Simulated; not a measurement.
Take BeSe in the zinc blende structure (space group F-43m, No. 216) as the base.

```yaml
crystal:
  lattice:
    - [0.00000, 2.58878, 2.58878]
    - [2.58878, 0.00000, 2.58878]
    - [2.58878, 2.58878, 0.00000]
  atoms:
    - { symbol: Be, position: [0.00000, 0.00000, 0.00000] }
    - { symbol: Se, position: [0.25000, 0.25000, 0.25000] }
```

Cartesian axes are those of the cell as printed.

The values are results of PBE/PAW, without spin-orbit coupling, not measurements.

Base values:

| Property | Value |
|---|---|
| Valence-band top at Γ | 0.00, 0.00, 0.00 eV |

It is then changed as follows: biaxial strain +1.00 %, plane normal [001], relaxed out of plane (Cartesian); in-plane vectors clamped, the third vector and the atoms free.

Problem. How does this affect the ratio −ε⊥/ε∥?

Solution. The ratio −ε⊥/ε∥ amounts to 0.77.

Problem. Estimate the effect on the valence-band top at Γ.

Solution. The valence-band top at Γ (three highest levels, from the VBM) changes from 0.00, 0.00, 0.00 eV to 0.00, -0.09, -0.09 eV.

The levels and masses belong to the bands next to the band gap. Stability against distortions was not tested.
